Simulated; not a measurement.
Functionals compared on the (011) surface of C54 TiSi2 in its 1x1 cell (cut with top plane 2 Si, bottom plane 2 Si), outermost plane spacing 0.97 Å in the ideal cut, in the program (plane waves, PAW). The structure was relaxed with PBE; the other rows are single points on it, each with its references at the same level. Cutoff 420 eV (500 eV for r2SCAN).

Set-up: 24 atoms, Si16Ti8, 10.9 Å thick at the start; mesh 8x7x1; 0.1 eV smearing; dipole correction on; all atoms relaxed; held to the start's symmetry, so lower structures may exist; no spin, no spin-orbit, no U. These notes are the PBE run's.

```tsv
functional	surface energy (J/m²)	work function of the top face (eV)	rough cost of the single point
PBE	1.92	4.85	–
LDA	2.29	5.05	very roughly 100 core-seconds
PBEsol	2.21	4.91	around 110 core-seconds (rough)
RPBE	1.75	4.76	about 100 core-seconds (a rough figure)
r2SCAN	2.01	4.93	about 3 core-minutes (a rough figure)
```

The program is an electronic-structure code.
